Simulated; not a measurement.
Starting structure for the (100) surface of germanium, 1 pair of surface atoms bonded, SH on every dangling bond (bottom of the slab: built like the top, H on every dangling bond, free).

```yaml
crystal:
  lattice:
    - [8.14587, 0.00000, 0.00000]
    - [0.00000, 4.07294, 0.00000]
    - [0.00000, 0.00000, 33.50000]
  atoms:
    - { symbol: Ge, position: [0.34679, 0.00000, 0.29017] }
    - { symbol: Ge, position: [0.65321, 0.00000, 0.29017] }
    - { symbol: Ge, position: [0.25000, 0.50000, 0.33316] }
    - { symbol: Ge, position: [0.75000, 0.50000, 0.33316] }
    - { symbol: Ge, position: [0.50000, 0.50000, 0.37614] }
    - { symbol: Ge, position: [0.00000, 0.50000, 0.37614] }
    - { symbol: Ge, position: [0.50000, 0.00000, 0.41913] }
    - { symbol: Ge, position: [0.00000, 0.00000, 0.41913] }
    - { symbol: Ge, position: [0.75000, 0.00000, 0.46211] }
    - { symbol: Ge, position: [0.25000, 0.00000, 0.46211] }
    - { symbol: Ge, position: [0.75000, 0.50000, 0.50510] }
    - { symbol: Ge, position: [0.25000, 0.50000, 0.50510] }
    - { symbol: Ge, position: [0.00000, 0.50000, 0.54808] }
    - { symbol: Ge, position: [0.50000, 0.50000, 0.54808] }
    - { symbol: Ge, position: [0.00000, 0.00000, 0.59107] }
    - { symbol: Ge, position: [0.50000, 0.00000, 0.59107] }
    - { symbol: Ge, position: [0.25000, 0.00000, 0.63405] }
    - { symbol: Ge, position: [0.75000, 0.00000, 0.63405] }
    - { symbol: Ge, position: [0.34679, 0.50000, 0.67704] }
    - { symbol: Ge, position: [0.65321, 0.50000, 0.67704] }
    - { symbol: H, position: [0.29356, 0.00000, 0.24513] }
    - { symbol: H, position: [0.70644, 0.00000, 0.24513] }
    - { symbol: S, position: [0.27050, 0.50000, 0.74159] }
    - { symbol: H, position: [0.37171, 0.73353, 0.75487] }
    - { symbol: S, position: [0.72950, 0.50000, 0.74159] }
    - { symbol: H, position: [0.63345, 0.74342, 0.75451] }
```

These are PBE (plane waves to 420 eV, PAW) values and carry that method's errors.

Model: 26-atom slab, 17.1 Å thick at the start with caps and adatoms, 4x7x1 mesh, Fermi-Dirac 0.025 eV, dipole correction, 4 atoms held, the rest relaxed; no symmetry held; no spin, no spin-orbit, no U. Held atoms (counted from 1): 9, 10, 11, 12.

Question: Which atoms move most when this structure relaxes, how far, and what energy is gained?

Answer: the energy falls by 0.83 eV. It is one candidate, not shown to be the stable structure of the face. Moves over a fifth of the largest (Å, atoms counted from 1):

| atom | Δx | Δy | Δz |
|---|---|---|---|
| H24 | -0.47 | 0.05 | -0.25 |
| H26 | 0.45 | 0.02 | -0.24 |
| S23 | -0.21 | -0.16 | -0.22 |
| S25 | 0.22 | -0.16 | -0.22 |
| H21 | -0.11 | 0.00 | 0.22 |
| H22 | 0.11 | 0.00 | 0.22 |
| Ge1 | -0.02 | 0.00 | 0.17 |
| Ge2 | 0.02 | 0.00 | 0.17 |
| Ge20 | 0.04 | -0.01 | -0.16 |
| Ge19 | -0.03 | -0.01 | -0.16 |
| Ge5 | 0.00 | 0.00 | 0.13 |
| Ge3 | 0.11 | 0.00 | 0.00 |
| Ge4 | -0.11 | 0.00 | 0.00 |
| Ge6 | 0.00 | 0.00 | -0.11 |

Path of the relaxation:

```
step  E − E_final (eV)  largest force component (eV/Å)
----  ----------------  ------------------------------
1                0.833                           1.104
2                0.140                           0.564
3                0.023                           0.166
4                0.009                           0.205
5                0.001                           0.075
6                0.000                           0.012
7                0.000                           0.011
```
